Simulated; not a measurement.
# A computed series for BN: element substitutions

Consider BN in the h-BN type structure (space group P6_3/mmc, No. 194; a = 2.500 Å, c = 6.412 Å).

Each row replaces one element on all its sites; cell and atoms are relaxed.

Levels (PAW): PBEsol-D3(BJ) (420 eV, no spin-orbit coupling); r2SCAN (500 eV, spin-orbit coupling left out).

Band gaps by level, all at the geometries relaxed with PBEsol-D3(BJ):

```
case    PBEsol-D3(BJ)   r2SCAN
------  -------------  -------
base          4.08 eV  4.75 eV
B → Cr           zero     zero
B → Bi        0.06 eV  0.11 eV
```

CrN was run ferromagnetic, and its moment differs between the levels (2.76 μB per cell with PBEsol-D3(BJ), 5.26 μB with r2SCAN); antiferromagnetic orders were not tried. BN and BiN were run without spin polarisation. The other levels were not relaxed again; they use the same geometry. With Bi present, leaving out spin-orbit coupling can shift gaps and masses markedly. CrN and BiN are hypothetical crystals here, kept in the parent's symmetry with flat layers; stability was not tested. The program warned that a D3 coordination switch lies within reach, so dispersion energies are less smooth here. The small gaps of BiN were read on a 9 × 9 × 7 k-mesh, which can miss band edges between its points, so they don't settle whether it is a semiconductor.
